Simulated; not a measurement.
The reference is SrTiO$_{3}$ in the cubic perovskite structure (space group Pm-3m, No. 221; a = 3.936 Å). Axes: x, y, z lie along the cube axes.

Level of theory: PBE (plane waves to 420 eV, PAW, spin-orbit coupling left out).

Strains are applied to the cell and any free atomic positions relax; under biaxial strain the out-of-plane vector relaxes too.

One change was made to it. Results:

The smallest direct gap increases by 0.01 eV (2.20 eV → 2.21 eV); the energy goes up by 27 meV/atom.

Task: Which change produced these results?
A) biaxial strain −1.20 %, plane normal [001], relaxed out of plane
B) biaxial strain −1.80 %, plane normal [001], relaxed out of plane
C) biaxial strain −3.00 %, plane normal [001], relaxed out of plane

Result: C, biaxial strain −3.00 %, plane normal [001], relaxed out of plane. For comparison, the energy relative to the base in the other runs: biaxial strain −1.80 %, plane normal [001], relaxed out of plane gives +9.2 meV/atom; biaxial strain −1.20 %, plane normal [001], relaxed out of plane gives +4.0 meV/atom.

No phonon test of stability was made. All final runs are without spin polarisation. Many cubic perovskites are stable only at high temperature; tilts and polar distortions were not tested.

The program is a first-principles code.
